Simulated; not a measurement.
## A computed series for AlN: pressure series

The parent structure is AlN in the rock salt structure (space group Fm-3m, No. 225; a = 4.0706 Å; a model cell, its experimental status unchecked).

Cell and atoms are relaxed at each pressure.

Levels (PAW): PBE (420 eV, scalar-relativistic without spin-orbit coupling); PBEsol (420 eV, no SOC).

The base cell above is that of PBE; each level relaxes its own structures.

| case | shift of the gap caused by the change, PBE | shift of the gap caused by the change, PBEsol |
|---|---|---|
| pressure −2 GPa | -0.08 eV | -0.07 eV |
| pressure −1 GPa | -0.04 eV | -0.04 eV |
| pressure 0.3 GPa | +0.01 eV | +0.01 eV |
| pressure 0.7 GPa | +0.03 eV | +0.03 eV |
| pressure 1.5 GPa | +0.06 eV | +0.05 eV |
| pressure 3 GPa | +0.11 eV | +0.11 eV |
| pressure 5 GPa | +0.18 eV | +0.18 eV |
| pressure 7.5 GPa | +0.27 eV | +0.26 eV |
| pressure 10 GPa | +0.36 eV | +0.34 eV |

The two levels differ by at most about 0.02 eV. They put the cases in the same order.

Load acts through the strain it causes; cell and atoms are relaxed under it. No phonon test of stability was made. Competing high-pressure phases were not computed. The base started in Pnma and relaxed to Fm-3m at this level. This is not the structure that AlN has at room temperature and ambient pressure.
